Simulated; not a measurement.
Cubic perovskite KZnF3 was calculated with r²SCAN (PAW).

Settings: plane-wave cutoff 600 eV, 6×6×6 k mesh, finite displacements, scalar-relativistic PAW data made under PBE.

Computed at the level's own relaxed cell.

```cif
data_F3KZn
_chemical_formula_sum 'K1 Zn1 F3'
_space_group_name_H-M_alt 'P 1'
_space_group_IT_number 1
_cell_length_a 4.04617
_cell_length_b 4.04617
_cell_length_c 4.04617
_cell_angle_alpha 90.000
_cell_angle_beta 90.000
_cell_angle_gamma 90.000
loop_
_space_group_symop_operation_xyz
  'x, y, z'
loop_
_atom_site_label
_atom_site_type_symbol
_atom_site_fract_x
_atom_site_fract_y
_atom_site_fract_z
_atom_site_occupancy
K1 K 0.00000 0.00000 0.00000 1
Zn1 Zn 0.50000 0.50000 0.50000 1
F1 F 0.50000 0.00000 0.50000 1
F2 F 0.00000 0.50000 0.50000 1
F3 F 0.50000 0.50000 0.00000 1
```

Harmonic phonon frequencies (cm⁻¹; i marks an imaginary mode; at Γ without the LO shift):

```
q point                                            frequencies
-------  -----------------------------------------------------
Γ        0 0 0 132 132 132 159 159 159 190 190 190 426 426 426
```

Note: the relaxation could not lower the start's symmetry, so the cell can be a saddle point above a distorted one.
